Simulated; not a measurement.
# Stackings of Bi2Te3 on CdI2

Shifts are of the upper layer in fractions of its own cell; each row is held in its registry by symmetry or ends near it. The vacuum step is the top level less the bottom one. Sheets (CdI2 octahedral (1T); with I of the lower layer towards Te of the upper; layers strained to one cell).

Values marked by level come from PBE+D3(BJ) (plane waves to 420 eV, PAW); PBE (plane waves to 420 eV, PAW); r2SCAN (plane waves to 500 eV, PAW). Geometries and values that name no level are of the first. No spin–orbit coupling; with elements this heavy it can move edges by tenths of an eV. A dipole correction is on.

| registry and contact | space group | spacing (Å) | energy over the lowest (meV/Å²) | vacuum step (eV) | PBE gap (eV) |
|---|---|---|---|---|---|
| antiparallel, no shift; facing atoms over hollows or bridges | P3m1 | 3.21 | 0.2 | +0.04 | 1.22 |
| antiparallel, shifted by (1/3,2/3); facing atoms over hollows or bridges | P3m1 | 3.21 | 0.6 | +0.11 | 1.16 |
| parallel, no shift; facing Te atop I | P3m1 | 3.98 | 6.7 | +0.08 | 1.23 |
| parallel, shifted by (1/3,2/3); facing atoms over hollows or bridges | P3m1 | ___ | 0.1 | +0.08 | 1.19 |
| parallel, shifted by (2/3,1/3); facing atoms over hollows or bridges | P3m1 | 3.19 | 0.0 | +0.07 | 1.20 |

What belongs in the gaps?


- parallel, shifted by (1/3,2/3); facing atoms over hollows or bridges, spacing (Å): 3.16
